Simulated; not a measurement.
# BaTiO3: pressure series

The reference is BaTiO₃ in the cubic perovskite structure (space group Pm-3m, No. 221).

Space group Pm-3m (No. 221); a = 3.970 Å, b = 3.970 Å, c = 3.970 Å, α = 90.00°, β = 90.00°, γ = 90.00°

```csv
atom,site,symmetry,x,y,z
Ba,1a,m-3m,0.0000,0.0000,0.0000
Ti,1b,m-3m,0.5000,0.5000,0.5000
O,3c,4/mm.m,0.0000,0.5000,0.5000
```

Cell and atoms are relaxed at each pressure.

Method: PBEsol (PAW, without spin-orbit coupling).

```csv
change,smallest direct gap,width of the top valence band,band gap,shortest interatomic distance
base,1.89 eV,0.98 eV,1.82 eV,1.985 Å
pressure −2 GPa,1.88 eV,0.98 eV,1.79 eV,1.992 Å
pressure −1 GPa,1.89 eV,0.98 eV,1.80 eV,1.989 Å
pressure 0.3 GPa,1.89 eV,0.98 eV,1.82 eV,1.984 Å
pressure 0.7 GPa,1.90 eV,0.98 eV,1.82 eV,1.982 Å
pressure 1.5 GPa,1.90 eV,0.98 eV,?,?
pressure 3 GPa,1.91 eV,0.98 eV,1.85 eV,1.974 Å
pressure 5 GPa,1.91 eV,0.99 eV,1.87 eV,1.968 Å
pressure 7.5 GPa,1.92 eV,1.00 eV,1.89 eV,1.960 Å
pressure 10 GPa,1.93 eV,1.00 eV,1.92 eV,1.952 Å
```

Complete the table.


- pressure 1.5 GPa, band gap: 1.83 eV
- pressure 1.5 GPa, shortest interatomic distance: 1.980 Å

Load acts through the strain it causes; cell and atoms are relaxed under it. No phonon test of stability was made. Competing high-pressure phases were not computed. The final runs are not spin-polarised. Many cubic perovskites are stable only at high temperature; tilts and polar distortions were not tested. This is not the structure that BaTiO3 has at room temperature and ambient pressure.
